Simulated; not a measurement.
## Worked sum: formation energy of the neutral N_C + V_C in C (diamond, Fd-3m)

This concerns the formation energy of the neutral N_C + V_C in C (diamond, Fd-3m). Reaction: 62 C (diamond) + 1/2 N2 (gas) → cell A.

A: a supercell of 64 sites of C (diamond, Fd-3m) with one empty C site amid 3 C and the N; N on a C site next to it (3 C at 1.48 Å); the closest two of these centres are 1.7 Å apart; an odd number of electrons; spin state with PBE: moments up on 2 and down on 1 atoms, net moment 1.0 μB a cell.

The program with PAW potentials; structures come from PBE relaxations, nuclei static, no net charge. The program runs with its default PAW set. Other levels take these structures. The lattices are those relaxed with PBE, so at other levels the solids can be strained, which adds to the spread. Larger cells are relaxed from a start prepared with the learned potential CHGNet, on a coarser mesh till forces fall under 0.03 eV/Å, which some starts already meet. A dispersion term (D3(BJ), or D4 for r2SCAN) was computed beside these levels and is taken off wherever the name lacks it. The PAW files were made for PBE and serve at the other functionals too. Space groups of crystals are read within 0.01 Å. Spin states are those reached from the starting moments, not proven ground states. Mesh and cell size may move defect energies by 0.1 eV or more.

Total energies of the cells in eV, at zero smearing width. They compare only within one column; the weights balance every element.

```tsv
cell	atoms	weight	r2SCAN	r2SCAN+D4
A: C:N_C + V_C	63	+1	-15975.34745	-15980.87894
C (diamond)	64	−31/32	-16099.52212	-16105.15283
N2 (gas)	2	−1/2	-769.61785	-769.62015
```

r2SCAN: (-15975.34745) − 31/32 × (-16099.52212) − 1/2 × (-769.61785) = 5.874 eV.

r2SCAN+D4: (-15980.87894) − 31/32 × (-16105.15283) − 1/2 × (-769.62015) = 5.798 eV.
